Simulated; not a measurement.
This concerns the strain energy of SrO, cell A over cell B. The value is E(A) − E(B), in meV per atom.

A: SrO (rock salt, Fm-3m), 2 atoms in the cell, strained: lattice held at the given values, k-point mesh 9×9×9 on the run's own vectors.
```xyz
2
Lattice="3.9462 0.0000 0.0000 1.9731 3.4175 0.0000 1.9731 1.1392 3.2221" Properties=species:S:1:pos:R:3 pbc="T T T"
Sr     3.9462     2.2783     1.6110
O      0.0000     0.0000     0.0000
```

B: SrO (rock salt, Fm-3m), 2 atoms in the cell, k-point mesh 12×12×12 on the run's own vectors.
```yaml
crystal:
  lattice:
    - [0.00000, 2.59751, 2.59751]
    - [2.59751, 0.00000, 2.59751]
    - [2.59751, 2.59751, 0.00000]
  atoms:
    - { symbol: Sr, position: [0.50000, 0.50000, 0.50000] }
    - { symbol: O, position: [0.00000, 0.00000, 0.00000] }
```

Plane-wave PAW calculations with the program, its PAW set soft_1, cutoff 420 eV, 500 eV for r2SCAN. The structures are at rest with PBE, within the held lattices; other levels are single points on them. HSE06 runs on coarser k-point meshes, mended by the PBE difference between the two meshes. Neutral cells; Fermi-Dirac smearing of at most 0.05 eV in the solids, energies taken to zero width. The lattices are those relaxed with PBE or held as stated, so at other levels the solids can be strained, which adds to the spread. A dispersion term (D3(BJ), or D4 for r2SCAN) was computed beside these levels and is taken off wherever the name lacks it. Nuclei at rest; no vibrational terms. No phonons were computed, so the higher form may be unstable once its symmetry is let go.

Task: Predict the value from HSE06.

Result: 230 meV/atom for A less B, so SrO (rock salt, Fm-3m) (B) lies lower.

Task: What do the other levels give, and how wide is the spread?

Result: 
```csv
Level,value (meV/atom),less HSE06
PBE,179,-51
r2SCAN,227,-3
```

The levels span 51 meV/atom, from PBE (179) to HSE06 (230).
